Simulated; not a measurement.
Structure of molten Mo30N15 (periodic cell): The frame is taken from the liquid, at a set temperature of 3300 K (mean kinetic temperature of the stretch 3269 K), run with the CHGNet potential and a short-range wall. N atoms were pushed apart under 1.9 Å during the dynamics, to hinder bonds among them. The volume is set by the preparation, not predicted. It is a model cell: composition and starting density were chosen by hand, and all elements were melted together. Formal charges leave 135 electrons over. Levels lie close to the Fermi energy in this frame, and no moments were tried. The stretch lasted under a few ps.

```yaml
crystal:
  lattice:
    - [8.46001, 0.00000, 0.00000]
    - [0.00000, 8.46001, 0.00000]
    - [0.00000, 0.00000, 8.46001]
  atoms:
    - { symbol: Mo, position: [0.49551, 0.48538, 0.28408] }
    - { symbol: Mo, position: [0.48416, 0.94058, 0.38970] }
    - { symbol: Mo, position: [0.80496, 0.04957, 0.23243] }
    - { symbol: Mo, position: [0.60368, 0.05223, 0.68387] }
    - { symbol: Mo, position: [0.81983, 0.71301, 0.27730] }
    - { symbol: Mo, position: [0.92987, 0.44691, 0.59051] }
    - { symbol: Mo, position: [0.40393, 0.23592, 0.94559] }
    - { symbol: Mo, position: [0.49351, 0.81344, 0.10053] }
    - { symbol: Mo, position: [0.35713, 0.21341, 0.26063] }
    - { symbol: Mo, position: [0.58972, 0.48437, 0.96888] }
    - { symbol: Mo, position: [0.09514, 0.10940, 0.04452] }
    - { symbol: Mo, position: [0.11338, 0.84335, 0.66338] }
    - { symbol: Mo, position: [0.15680, 0.46249, 0.10471] }
    - { symbol: Mo, position: [0.59300, 0.25622, 0.42478] }
    - { symbol: Mo, position: [0.78002, 0.81557, 0.89850] }
    - { symbol: Mo, position: [0.13886, 0.66337, 0.33050] }
    - { symbol: Mo, position: [0.32076, 0.43215, 0.50953] }
    - { symbol: Mo, position: [0.83900, 0.39746, 0.20313] }
    - { symbol: Mo, position: [0.65298, 0.44852, 0.71578] }
    - { symbol: Mo, position: [0.23075, 0.50886, 0.81391] }
    - { symbol: Mo, position: [0.05959, 0.22640, 0.40686] }
    - { symbol: Mo, position: [0.39417, 0.88793, 0.84316] }
    - { symbol: Mo, position: [0.07272, 0.79743, 0.96811] }
    - { symbol: Mo, position: [0.76017, 0.14604, 0.95799] }
    - { symbol: Mo, position: [0.87870, 0.03709, 0.65943] }
    - { symbol: Mo, position: [0.79318, 0.72833, 0.63404] }
    - { symbol: Mo, position: [0.16960, 0.94126, 0.29229] }
    - { symbol: Mo, position: [0.47062, 0.67709, 0.56362] }
    - { symbol: Mo, position: [0.87495, 0.48339, 0.92965] }
    - { symbol: Mo, position: [0.21741, 0.16585, 0.71898] }
    - { symbol: N, position: [0.35845, 0.01915, 0.10832] }
    - { symbol: N, position: [0.57816, 0.97282, 0.90467] }
    - { symbol: N, position: [0.98523, 0.59940, 0.13848] }
    - { symbol: N, position: [0.99656, 0.64061, 0.74525] }
    - { symbol: N, position: [0.66004, 0.21985, 0.18080] }
    - { symbol: N, position: [0.11562, 0.03571, 0.52421] }
    - { symbol: N, position: [0.22990, 0.42344, 0.29629] }
    - { symbol: N, position: [0.35044, 0.64071, 0.15076] }
    - { symbol: N, position: [0.96213, 0.91246, 0.13993] }
    - { symbol: N, position: [0.75011, 0.56205, 0.45012] }
    - { symbol: N, position: [0.38571, 0.17957, 0.51688] }
    - { symbol: N, position: [0.57314, 0.76420, 0.32964] }
    - { symbol: N, position: [0.43269, 0.45826, 0.74245] }
    - { symbol: N, position: [0.73916, 0.96236, 0.44124] }
    - { symbol: N, position: [0.09307, 0.99362, 0.83070] }
```

The numbers are results of PBE, scalar-relativistic without spin-orbit coupling (plane waves to 420 eV, PAW), not measurements. Sampling: one k-point at (1/4, 1/4, 1/4); Fermi-Dirac width 0.1 eV; no spin polarisation, though the count of electrons is odd. One k-point is coarse where levels lie close to the Fermi energy, as here: forces can move by some tenths of an eV/Å on a denser mesh.

Problem. What static pressure (without the ions' kinetic part) does the frame have on this sampling and cutoff?

Solution. 6.03 GPa

Problem. Which atoms bear the largest forces, and how large is the r.m.s. force component?

Solution. Mo22 (6.38 eV/Å along [-0.86, -0.25, -0.45]), Mo13 (6.04 eV/Å along [0.25, -0.28, -0.93]), N37 (5.70 eV/Å along [0.30, -0.33, 0.90]), N32 (5.45 eV/Å along [0.85, 0.34, 0.40]), N42 (5.07 eV/Å along [0.14, -0.99, -0.04]), Mo2 (5.02 eV/Å along [-0.15, 0.86, 0.48]), Mo1 (5.02 eV/Å along [0.27, 0.89, -0.37]), Mo12 (4.92 eV/Å along [0.39, -0.78, -0.49]). The r.m.s. component is 1.82 eV/Å.
